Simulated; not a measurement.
Starting geometry of a relaxation of a model of amorphous silicon nitride (Si$_{45}$N$_{60}$), as a machine-learned potential (CHGNet) left it. It is a model cell: composition and starting density were chosen by hand, and all elements were melted together.

```yaml
crystal:
  lattice:
    - [10.59613, 0.00000, 0.00000]
    - [0.00000, 10.59613, 0.00000]
    - [0.00000, 0.00000, 10.59613]
  atoms:
    - { symbol: Si, position: [0.53110, 0.96816, 0.49216] }
    - { symbol: Si, position: [0.07584, 0.99472, 0.01385] }
    - { symbol: Si, position: [0.72494, 0.32916, 0.40246] }
    - { symbol: Si, position: [0.17289, 0.39954, 0.90336] }
    - { symbol: Si, position: [0.54213, 0.12327, 0.95909] }
    - { symbol: Si, position: [0.33823, 0.60781, 0.89991] }
    - { symbol: Si, position: [0.43453, 0.83000, 0.30768] }
    - { symbol: Si, position: [0.96263, 0.68203, 0.62920] }
    - { symbol: Si, position: [0.79382, 0.86895, 0.00132] }
    - { symbol: Si, position: [0.84075, 0.47884, 0.76669] }
    - { symbol: Si, position: [0.68999, 0.30318, 0.91529] }
    - { symbol: Si, position: [0.31020, 0.03029, 0.60674] }
    - { symbol: Si, position: [0.34428, 0.01762, 0.13212] }
    - { symbol: Si, position: [0.24325, 0.47009, 0.42992] }
    - { symbol: Si, position: [0.55730, 0.60951, 0.72293] }
    - { symbol: Si, position: [0.93456, 0.87911, 0.77313] }
    - { symbol: Si, position: [0.69275, 0.86225, 0.72275] }
    - { symbol: Si, position: [0.37463, 0.55897, 0.20549] }
    - { symbol: Si, position: [0.09409, 0.14554, 0.79764] }
    - { symbol: Si, position: [0.06066, 0.64066, 0.90490] }
    - { symbol: Si, position: [0.92504, 0.38457, 0.98782] }
    - { symbol: Si, position: [0.85566, 0.54374, 0.27829] }
    - { symbol: Si, position: [0.20047, 0.76153, 0.46255] }
    - { symbol: Si, position: [0.73621, 0.58307, 0.02082] }
    - { symbol: Si, position: [0.65630, 0.48693, 0.54734] }
    - { symbol: Si, position: [0.44597, 0.26699, 0.52767] }
    - { symbol: Si, position: [0.94694, 0.78989, 0.35816] }
    - { symbol: Si, position: [0.19828, 0.30999, 0.63985] }
    - { symbol: Si, position: [0.17617, 0.96694, 0.33593] }
    - { symbol: Si, position: [0.43725, 0.66901, 0.46963] }
    - { symbol: Si, position: [0.01919, 0.78401, 0.14388] }
    - { symbol: Si, position: [0.23824, 0.20728, 0.32269] }
    - { symbol: Si, position: [0.80548, 0.92215, 0.52392] }
    - { symbol: Si, position: [0.61673, 0.42240, 0.15748] }
    - { symbol: Si, position: [0.93099, 0.13913, 0.38680] }
    - { symbol: Si, position: [0.06923, 0.02997, 0.57736] }
    - { symbol: Si, position: [0.42926, 0.35867, 0.81304] }
    - { symbol: Si, position: [0.57463, 0.85880, 0.05113] }
    - { symbol: Si, position: [0.11348, 0.42071, 0.19696] }
    - { symbol: Si, position: [0.71987, 0.95801, 0.27715] }
    - { symbol: Si, position: [0.77093, 0.20766, 0.15858] }
    - { symbol: Si, position: [0.28205, 0.78139, 0.04082] }
    - { symbol: Si, position: [0.44052, 0.87265, 0.81610] }
    - { symbol: Si, position: [0.96455, 0.41746, 0.47981] }
    - { symbol: Si, position: [0.35552, 0.30116, 0.09446] }
    - { symbol: N, position: [0.44354, 0.83001, 0.48628] }
    - { symbol: N, position: [0.70324, 0.92657, 0.12205] }
    - { symbol: N, position: [0.43052, 0.86723, 0.13708] }
    - { symbol: N, position: [0.04103, 0.89073, 0.27067] }
    - { symbol: N, position: [0.95195, 0.88927, 0.03088] }
    - { symbol: N, position: [0.11876, 0.71180, 0.04125] }
    - { symbol: N, position: [0.45309, 0.41581, 0.17022] }
    - { symbol: N, position: [0.18817, 0.55374, 0.84948] }
    - { symbol: N, position: [0.29968, 0.06194, 0.28063] }
    - { symbol: N, position: [0.07761, 0.42668, 0.03253] }
    - { symbol: N, position: [0.92363, 0.02979, 0.50911] }
    - { symbol: N, position: [0.60060, 0.33302, 0.51225] }
    - { symbol: N, position: [0.56677, 0.95553, 0.33308] }
    - { symbol: N, position: [0.83989, 0.80520, 0.63824] }
    - { symbol: N, position: [0.36344, 0.32478, 0.66472] }
    - { symbol: N, position: [0.03414, 0.72942, 0.48722] }
    - { symbol: N, position: [0.22147, 0.94077, 0.05531] }
    - { symbol: N, position: [0.65197, 0.44331, 0.99227] }
    - { symbol: N, position: [0.73005, 0.54349, 0.18036] }
    - { symbol: N, position: [0.68563, 0.73606, 0.99808] }
    - { symbol: N, position: [0.22774, 0.51864, 0.27299] }
    - { symbol: N, position: [0.79765, 0.85234, 0.38053] }
    - { symbol: N, position: [0.19088, 0.93070, 0.52082] }
    - { symbol: N, position: [0.56546, 0.77057, 0.75320] }
    - { symbol: N, position: [0.32205, 0.34695, 0.93955] }
    - { symbol: N, position: [0.77182, 0.49338, 0.42679] }
    - { symbol: N, position: [0.42000, 0.14837, 0.06887] }
    - { symbol: N, position: [0.21555, 0.28707, 0.18394] }
    - { symbol: N, position: [0.33911, 0.76872, 0.88535] }
    - { symbol: N, position: [0.07492, 0.13322, 0.95270] }
    - { symbol: N, position: [0.82079, 0.09266, 0.27036] }
    - { symbol: N, position: [0.92526, 0.68722, 0.23649] }
    - { symbol: N, position: [0.09722, 0.12799, 0.37500] }
    - { symbol: N, position: [0.93706, 0.51938, 0.63464] }
    - { symbol: N, position: [0.79132, 0.91530, 0.84375] }
    - { symbol: N, position: [0.18200, 0.14198, 0.63660] }
    - { symbol: N, position: [0.55045, 0.24934, 0.84267] }
    - { symbol: N, position: [0.53670, 0.58997, 0.56115] }
    - { symbol: N, position: [0.69680, 0.52117, 0.70649] }
    - { symbol: N, position: [0.12462, 0.39867, 0.52210] }
    - { symbol: N, position: [0.66391, 0.96357, 0.59382] }
    - { symbol: N, position: [0.43626, 0.10023, 0.52422] }
    - { symbol: N, position: [0.66825, 0.29777, 0.25438] }
    - { symbol: N, position: [0.26105, 0.82044, 0.32082] }
    - { symbol: N, position: [0.68809, 0.17374, 0.01882] }
    - { symbol: N, position: [0.02407, 0.00561, 0.73492] }
    - { symbol: N, position: [0.11212, 0.31064, 0.77975] }
    - { symbol: N, position: [0.98906, 0.45286, 0.31223] }
    - { symbol: N, position: [0.01627, 0.73801, 0.77946] }
    - { symbol: N, position: [0.32997, 0.31587, 0.41819] }
    - { symbol: N, position: [0.88881, 0.55430, 0.92511] }
    - { symbol: N, position: [0.87306, 0.27652, 0.45681] }
    - { symbol: N, position: [0.53509, 0.96033, 0.92492] }
    - { symbol: N, position: [0.46247, 0.65924, 0.30661] }
    - { symbol: N, position: [0.35292, 0.62915, 0.06230] }
    - { symbol: N, position: [0.83955, 0.33220, 0.84460] }
    - { symbol: N, position: [0.88102, 0.30882, 0.11434] }
    - { symbol: N, position: [0.36564, 0.97113, 0.73140] }
    - { symbol: N, position: [0.28191, 0.62141, 0.50440] }
    - { symbol: N, position: [0.45278, 0.52614, 0.81532] }
```

Method: PBE, scalar-relativistic without spin-orbit coupling (plane waves to 420 eV, PAW). Sampling: the zone centre alone; Fermi-Dirac width 0.02 eV; no spin polarisation. The cell is held.

Neighbours within Si-Si 2.60 Å, Si-N 2.12 Å, N-N 1.70 Å count as bonded. Two cations that share two anions don't count as bonded, nor two that share one unless they lie closer than Si-Si 2.38 Å.

Problem. What does the relaxation do?

Solution. The energy falls by 24 meV/atom in 19 steps, and the largest force component goes from 0.87 to 0.023 eV/Å. The calculation finished and met its thresholds. Stress components of up to 5.1 GPa stay. Mean coordination at one set of cut-offs (metal atoms count anions alone where O, N, F or Cl are present): Si 4.04 to 4.07, N 3.03 to 3.05. A later run seeded with moments lost them.

Problem. Which 6 atoms move most, and how (Å, apart from the cell's own change and a common shift)?

Solution. 
| atom | dx | dy | dz |
|---|---|---|---|
| N102 | 0.50 | -1.44 | -0.11 |
| Si21 | 0.45 | -1.18 | -0.10 |
| Si2 | -0.38 | 0.48 | 0.36 |
| N62 | -0.28 | 0.27 | 0.16 |
| N88 | 0.35 | 0.06 | -0.21 |
| N96 | -0.02 | 0.40 | -0.03 |
